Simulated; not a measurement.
A structure of fcc Al (1 1 0) on zinc-blende ZnS (1 1 0) (film strained to the substrate, started from cuts of the bulks and a machine-learned relaxation; slabs S8Zn8 and Al16, which can lie off the formulas) off equilibrium:

```yaml
crystal:
  lattice:
    - [3.84919, 0.00000, -0.06019]
    - [3.84919, 5.44358, -0.08339]
    - [2.11815, 1.23879, 28.82554]
  atoms:
    - { symbol: S, position: [0.44391, 0.18769, 0.04792] }
    - { symbol: S, position: [0.44096, 0.66783, 0.11059] }
    - { symbol: S, position: [0.43524, 0.15241, 0.17869] }
    - { symbol: S, position: [0.42752, 0.63904, 0.24496] }
    - { symbol: S, position: [0.41896, 0.12662, 0.31250] }
    - { symbol: S, position: [0.40372, 0.61425, 0.37857] }
    - { symbol: S, position: [0.38641, 0.10087, 0.44686] }
    - { symbol: S, position: [0.34938, 0.59872, 0.50885] }
    - { symbol: Zn, position: [0.69164, 0.91721, 0.11227] }
    - { symbol: Zn, position: [0.67427, 0.45061, 0.04106] }
    - { symbol: Zn, position: [0.67913, 0.88695, 0.24580] }
    - { symbol: Zn, position: [0.68522, 0.40321, 0.17858] }
    - { symbol: Zn, position: [0.65251, 0.86538, 0.37896] }
    - { symbol: Zn, position: [0.66993, 0.37645, 0.31176] }
    - { symbol: Zn, position: [0.59933, 0.86097, 0.51626] }
    - { symbol: Zn, position: [0.63829, 0.34941, 0.44459] }
    - { symbol: Al, position: [0.87656, 0.66778, 0.63630] }
    - { symbol: Al, position: [0.37424, 0.17530, 0.64042] }
    - { symbol: Al, position: [0.12650, 0.94429, 0.59006] }
    - { symbol: Al, position: [0.62575, 0.43205, 0.58303] }
    - { symbol: Al, position: [0.37481, 0.13109, 0.74884] }
    - { symbol: Al, position: [0.86689, 0.63777, 0.74905] }
    - { symbol: Al, position: [0.62938, 0.40132, 0.69515] }
    - { symbol: Al, position: [0.12032, 0.89705, 0.69230] }
    - { symbol: Al, position: [0.85565, 0.61916, 0.86275] }
    - { symbol: Al, position: [0.33348, 0.12640, 0.85969] }
    - { symbol: Al, position: [0.12522, 0.86990, 0.80751] }
    - { symbol: Al, position: [0.60417, 0.37334, 0.80288] }
    - { symbol: Al, position: [0.33333, 0.10735, 0.97336] }
    - { symbol: Al, position: [0.79745, 0.62089, 0.96453] }
    - { symbol: Al, position: [0.58243, 0.36413, 0.91868] }
    - { symbol: Al, position: [0.06986, 0.87668, 0.91532] }
```

Calculation: PBE (plane waves to 420 eV, PAW). Scalar-relativistic, without spin–orbit coupling; the runs are not spin-polarised. Its k-point mesh 10×6×1, Fermi–Dirac width 0.05 eV.

**Question.** What forces act on the atoms (eV/Å, in the order given), and what is the pressure?

**Answer.** 
```csv
atom,Fx,Fy,Fz
S1,-0.038,-0.199,-0.008
S2,-0.022,-0.006,0.152
S3,0.018,0.026,0.121
S4,0.002,0.010,0.073
S5,-0.024,0.002,-0.091
S6,-0.010,0.019,-0.082
S7,-0.009,0.030,-0.210
S8,0.145,-0.427,-0.202
Zn9,-0.018,-0.205,0.053
Zn10,0.026,0.181,0.144
Zn11,0.001,0.112,-0.060
Zn12,-0.022,-0.011,-0.204
Zn13,-0.002,-0.042,0.146
Zn14,-0.014,0.033,0.038
Zn15,-0.103,0.110,0.073
Zn16,-0.003,-0.086,-0.024
Al17,0.013,0.019,0.050
Al18,-0.003,0.042,0.015
Al19,0.055,0.021,0.145
Al20,-0.110,0.066,0.194
Al21,-0.036,0.026,0.035
Al22,0.034,0.032,0.088
Al23,-0.073,-0.053,0.127
Al24,0.180,0.160,0.134
Al25,-0.134,0.061,-0.134
Al26,0.104,-0.061,-0.099
Al27,-0.118,0.028,-0.125
Al28,0.101,0.081,0.039
Al29,0.217,0.028,-0.179
Al30,-0.013,0.033,-0.057
Al31,-0.106,0.016,-0.131
Al32,-0.035,-0.045,-0.021
```

Pressure: 0.69 GPa.
